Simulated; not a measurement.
**Refining one setting for a (111) slab of MgB2 (cut from a parent of space group no. 191; 15 atoms in the cell)**

```yaml
crystal:
  lattice:
    - [5.21998, 0.00000, 0.00000]
    - [2.60999, 3.77805, 0.00000]
    - [0.00000, 0.00000, 18.31940]
  atoms:
    - { symbol: Mg, position: [0.43529, 0.03658, 0.36585] }
    - { symbol: Mg, position: [0.01483, 0.87749, 0.44251] }
    - { symbol: Mg, position: [0.59437, 0.71841, 0.51916] }
    - { symbol: Mg, position: [0.17392, 0.55933, 0.59582] }
    - { symbol: Mg, position: [0.75346, 0.40025, 0.67248] }
    - { symbol: B, position: [0.97886, 0.61612, 0.32752] }
    - { symbol: B, position: [0.31219, 0.61612, 0.32752] }
    - { symbol: B, position: [0.55840, 0.45703, 0.40418] }
    - { symbol: B, position: [0.89173, 0.45703, 0.40418] }
    - { symbol: B, position: [0.13794, 0.29795, 0.48084] }
    - { symbol: B, position: [0.47127, 0.29795, 0.48084] }
    - { symbol: B, position: [0.71748, 0.13887, 0.55749] }
    - { symbol: B, position: [0.05081, 0.13887, 0.55749] }
    - { symbol: B, position: [0.29702, 0.97979, 0.63415] }
    - { symbol: B, position: [0.63035, 0.97979, 0.63415] }
```

Method of the run: PBE, PAW files (plane waves).

The starting cell comes from a database of computed structures (which also holds hypothetical and non-ambient phases and stackings), without a prior relaxation at this level. The slab is cut from that crystal, and its faces are unrelaxed. Its lattice was rescaled in the plane by a random factor within 2.5 % of one. Spin polarisation is off, though cut faces can carry moments; the slab shows no gap. The two faces of this cut differ, and no dipole correction was used. In the base run, forces exceed 1 eV/Å.

Held fixed: kpoints.mp_grid.grid = 5 5 1; hamiltonian.xc = pbe; hamiltonian.pseudopotentials = {kind: paw} (the program's default PAW files); scf.occupations.method = gaussian; scf.occupations.width = 0.1 eV.

ΔF is the free energy per atom less that of the last row (28.0).

```csv
vacuum between outermost atoms (Å),ΔF (meV/atom),largest force (eV/Å),plane waves
3.0,-31.2,2.640,3619
4.0,-9.9,2.750,4011
5.0,-4.3,2.781,4389
6.0,-2.5,2.793,4781
8.0,-1.27,2.803,5543
10.0,-0.83,2.807,6323
12.0,-0.58,2.809,7101
15.0,-0.36,2.812,8283
18.0,-0.22,2.813,9445
22.0,-0.10,2.814,10959
28.0,0.00,2.815,13311
```

Energy within 5 meV/atom of the last row: from vacuum between outermost atoms (Å) = 5.0 on; the one before it is off by 9.9 meV/atom.

Left out of this page: 1 run of the series outside the window shown, repeating another row's setting, or not comparable.

Keys are those of the program.
